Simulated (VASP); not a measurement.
**Li2S: band gap against strain**

Li2S (antifluorite, Fm-3m, 15.066 Å³/atom and stress up to 0.02 GPa in the relaxed cell, cube axes along x, y and z) under a strain ε along a cube axis (axis z), the other axes held. PBEsol in VASP (plane waves, PAW), 600 eV, 10×10×10 Γ-centred mesh, Gaussian smearing 0.05 eV; ions are relaxed, or left where forces stay under 0.02 eV/Å, within the symmetry of each cell. Gaps are the smallest on the run's k-mesh, which can miss an edge that lies off it, without spin-orbit coupling; in all rows the valence edge lies at Γ and the conduction edge at about 1.1 Å⁻¹ from Γ.

Here s stands for strain and Eg for gap.

| strain (%) | gap (eV) |
|---|---|
| -3.00 | ? |
| -1.50 | 3.12 |
| -1.00 | 3.15 |
| -0.50 | 3.17 |
| 0.00 | 3.20 |

Problem. Fit Eg against s with a straight line, and predict the withheld value at s = -3.00.

Solution. Means: s -0.75000, Eg 3.160. About the means, the sum of products is 0.065000 and the sum of squares of s is 1.2500; the slope is their ratio. Least squares gives Eg = 3.199 + 0.0520·s. Residuals (row less fit): -0.001, 0.003, -0.003, 0.001; standard error 0.003 (degrees of freedom: 2). Over these rows the gap moves by 5.2 ± 0.3 eV per unit strain. At the withheld row, Eg = 3.199 + 0.0520 × (-3.0) = 3.043 eV. The calculation gives 3.03 eV, 0.013 eV below the prediction (7.6 % of the range of Eg in the table). The row lies outside the fitted rows, so this is an extrapolation. The scatter of the fitted rows lies at the last printed digit.

Rows are the converged runs of the series near zero and its far end, less any whose ions stayed unrelaxed beside relaxed ones; series whose fitted rows scatter by over a few per cent of the range, as at a crossing or softening among them, aren't shown in this form. Most that stay on the fit to the last digits aren't either.
